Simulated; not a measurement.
PBE against PBEsol: LiTaO3

Consider LiTaO$_{3}$ (space group R3c, No. 161; a = 5.1910 Å, c = 13.9143 Å (hexagonal axes)).

(Cell as relaxed with PBE.)

Levels (PAW, earlier PAW set): PBE (420 eV, spin-orbit coupling left out); PBEsol (420 eV, no SOC).

Each level relaxes its own structure.

```
quantity                  PBE  PBEsol
-------------------  --------  ------
volume per atom      10.82 Å³     [?]
lattice parameter a   5.191 Å     [?]
lattice parameter c  13.914 Å     [?]
```

Question: Predict the PBEsol column.

Answer: 
- volume per atom, PBEsol: 10.49 Å³
- lattice parameter a, PBEsol: 5.139 Å
- lattice parameter c, PBEsol: 13.765 Å

PBE's volume per atom lies 0.33 Å³ above PBEsol's (3.1 %); PBE's lattice parameter a lies 0.052 Å above PBEsol's (1.0 %); PBE's lattice parameter c lies 0.149 Å above PBEsol's (1.1 %). Neither level is exact; PBEsol is the comparison here, not a measurement.

No phonon test of stability was made.
